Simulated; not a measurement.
The reference is CdSe in the zinc blende structure (space group F-43m, No. 216; a = 6.196 Å). Axes: x, y, z lie along the cube axes.

Method: PBE/PAW, scalar-relativistic without spin-orbit coupling.

For the base:

| Quantity | Result |
|---|---|
| Band gap | 0.49 eV |

One thing is altered: biaxial strain −1.68 %, plane normal [111], relaxed out of plane (Cartesian); in-plane vectors clamped, the third vector and the atoms free.

Task: Predict the new in-plane stress, out-of-plane strain and band gap.

Result: The mean in-plane stress (compression positive) amounts to +1.4 GPa; the out-of-plane strain comes out as +1.40 %; the band gap drops by 0.01 eV to 0.48 eV.

Stability against distortions was not tested.
